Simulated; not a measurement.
Input and output of a self-consistent single point for a (100) slab of K3AuO (cut from a parent of space group no. 221; 10 atoms in the cell) (unnamed code).

Method of the run: PBEsol, default PAW files made with PBE (plane waves; the unnamed code).

```
CELL_PARAMETERS angstrom
      5.24000     0.00000     0.00000
      0.00000     5.24000     0.00000
      0.00000     0.00000    17.86000
ATOMIC_POSITIONS crystal
  K  0.50000 0.00000 0.27996
  K  0.50000 0.50000 0.42665
  K  0.00000 0.50000 0.27996
  K  0.50000 0.00000 0.57335
  K  0.50000 0.50000 0.72005
  K  0.00000 0.50000 0.57335
  Au 0.00000 0.00000 0.42665
  Au 0.00000 0.00000 0.72005
  O  0.50000 0.50000 0.27996
  O  0.50000 0.50000 0.57335
```

Reference input (self-consistent single point, DFT, PBEsol, plane waves, default PAW files made with PBE): basis.ecutwfc = 420 eV; kpoints.mp_grid.grid = 5 5 1; hamiltonian.xc = pbesol; hamiltonian.pseudopotentials = {kind: paw} (the program's default PAW files); scf.occupations.method = cold; scf.occupations.width = 0.1 eV. This run's input differs from it in these lines:

Unnamed-code input:
```diff
@@ -17,3 +17,3 @@
 basis:
-  ecutwfc: 420.0
+  ecutwfc: 840.0
 kpoints:
```

Output, abridged:

```
SCF iter   1: F=—  HF=-36232.919215 eV  |F-HF|=—  |Δ(HF+E_count)|=         —  Δρ=5.19e-3  dr2=1.44e-1  ethr=1.77e-3  ⟨swp⟩=11.5  Hψ=1753  notcnv=0
all-band conjugate gradients solve this SCF's bands
preconditioner: auto → Resta (q_TF=auto, 2.107 Å⁻¹)
SCF iter   2: F=—  HF=-36232.926550 eV  |F-HF|=—  |Δ(HF+E_count)|=   5.24e-3  S|Δr|=   1.70e-2  Δρ=4.83e-3  dr2=1.41e-1  ethr=1.39e-4  ⟨swp⟩=2.0  Hψ=704  notcnv=0  defer=19
   [... lines left out ...]
SCF iter   9: F=-36232.905154 eV  HF=-36232.905154 eV  |F-HF|=4.83e-8  |Δ(HF+E_count)|=   5.94e-7  S|Δr|=   7.30e-7  Δρ=3.40e-6  dr2=7.26e-8  ethr=9.62e-11  ⟨swp⟩=15.5  Hψ=2017  notcnv=0
Mixer restart at iter 9: flushing history
SCF iter  10: F=—  HF=-36232.905173 eV  |F-HF|=—  |Δ(HF+E_count)|=         —  Δρ=8.70e-7  dr2=4.53e-9  ethr=6.98e-11  ⟨swp⟩=2.0  Hψ=631  notcnv=0
SCF iter  11: F=-36232.905173 eV  HF=-36232.905173 eV  |F-HF|=4.37e-10  |Δ(HF+E_count)|=  2.47e-10  S|Δr|=  2.26e-10  Δρ=4.95e-7  dr2=1.52e-9  ethr=4.36e-12  ⟨swp⟩=5.0  Hψ=1022  notcnv=0
SCF 1 converged in 11 iterations: F = -36232.905173 eV  dr2 = 1.52e-9
Stability not checked (fill_not_monotonic)
Free energy (F): -36232.905173 eV
F+E_penalty+E_count: -36232.905174 eV  (lagrangian_ev)
Internal energy: -36232.905173 eV  (E = F + TS)
E sigma→0 (E₀):  -36232.905173 eV
Fermi energy:    2.395823 eV
Smearing:        width narrowed from 0.1000 eV (input) to 0.0817 eV after iteration 9, whose occupations did not sum to the number of electrons (Fermi level in …
--- Forces (eV/Å), atoms counted from 1 ---
  atom   1  K     -0.00000000     0.00000000    -0.08662161
   [... lines left out ...]
  atom  10  O      0.00000000     0.00000000     0.28352214
--- Stress (GPa, compression-positive) ---
       -0.685325       0.000000       0.000000
        0.000000      -0.685325       0.000000
        0.000000       0.000000      -0.529457
  P = ⅓ Tr σ = -0.6334 GPa (-6.334 kbar)
  The stress holds the Pulay correction. Without it, at fixed plane waves, as pw.x and ABINIT print it: P = -0.6347 GPa
```

The run converged in 11 iterations. Against the reference run the free energy goes down by 1.6 meV/atom, the largest force stays at 0.329 eV/Å and the gap on the mesh stays at 0.615 eV.

The starting cell comes from a database of published, mostly measured structures (it also holds non-ambient and calculated ones), without a prior relaxation at this level. The slab is cut from that crystal, and its faces are unrelaxed. Spin-orbit coupling is off. Spin polarisation is off, though cut faces can carry moments; a gap of a slab can lie between surface states. The two faces of this cut differ, and no dipole correction was used.

Cost on one core of a shared machine: roughly 40 s.
